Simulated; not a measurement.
Start of a relaxation of a one-dimensional KBr body, 16 atoms a period:

```yaml
crystal:
  lattice:
    - [19.00000, 0.00000, 0.00000]
    - [0.00000, 19.00000, 0.00000]
    - [0.00000, 0.00000, 6.30000]
  atoms:
    - { symbol: K, position: [0.71012, 0.50000, 0.00000] }
    - { symbol: Br, position: [0.64857, 0.64857, 0.00000] }
    - { symbol: K, position: [0.50000, 0.71012, 0.00000] }
    - { symbol: Br, position: [0.35143, 0.64857, 0.00000] }
    - { symbol: K, position: [0.28988, 0.50000, 0.00000] }
    - { symbol: Br, position: [0.35143, 0.35143, 0.00000] }
    - { symbol: K, position: [0.50000, 0.28988, 0.00000] }
    - { symbol: Br, position: [0.64857, 0.35143, 0.00000] }
    - { symbol: Br, position: [0.71012, 0.50000, 0.50000] }
    - { symbol: K, position: [0.64857, 0.64857, 0.50000] }
    - { symbol: Br, position: [0.50000, 0.71012, 0.50000] }
    - { symbol: K, position: [0.35143, 0.64857, 0.50000] }
    - { symbol: Br, position: [0.28988, 0.50000, 0.50000] }
    - { symbol: K, position: [0.35143, 0.35143, 0.50000] }
    - { symbol: Br, position: [0.50000, 0.28988, 0.50000] }
    - { symbol: K, position: [0.64857, 0.35143, 0.50000] }
```

These are PBE (plane waves to 420 eV, PAW) values and carry that method's errors. Mesh 1×1×6. No spin polarisation. It repeats along c; a and b span vacuum. A hypothetical model. Values not marked SOC lack spin–orbit coupling. Fermi–Dirac width 0.02 eV. Atoms and the period relax within the symmetry of the start (P4/mmm), so a less symmetric shape of lower energy isn't ruled out.

### Question
What does it relax into, and how much energy is released?

### Answer
The free energy falls by 0.447 eV a period.

```yaml
crystal:
  lattice:
    - [19.00000, 0.00000, 0.00000]
    - [0.00000, 19.00000, 0.00000]
    - [0.00000, 0.00000, 6.45153]
  atoms:
    - { symbol: K, position: [0.71916, 0.50000, 0.00000] }
    - { symbol: Br, position: [0.65905, 0.65905, 0.00000] }
    - { symbol: K, position: [0.50000, 0.71916, 0.00000] }
    - { symbol: Br, position: [0.34095, 0.65905, 0.00000] }
    - { symbol: K, position: [0.28084, 0.50000, 0.00000] }
    - { symbol: Br, position: [0.34095, 0.34095, 0.00000] }
    - { symbol: K, position: [0.50000, 0.28084, 0.00000] }
    - { symbol: Br, position: [0.65905, 0.34095, 0.00000] }
    - { symbol: Br, position: [0.72491, 0.50000, 0.50000] }
    - { symbol: K, position: [0.65499, 0.65499, 0.50000] }
    - { symbol: Br, position: [0.50000, 0.72491, 0.50000] }
    - { symbol: K, position: [0.34501, 0.65499, 0.50000] }
    - { symbol: Br, position: [0.27509, 0.50000, 0.50000] }
    - { symbol: K, position: [0.34501, 0.34501, 0.50000] }
    - { symbol: Br, position: [0.50000, 0.27509, 0.50000] }
    - { symbol: K, position: [0.65499, 0.34501, 0.50000] }
```
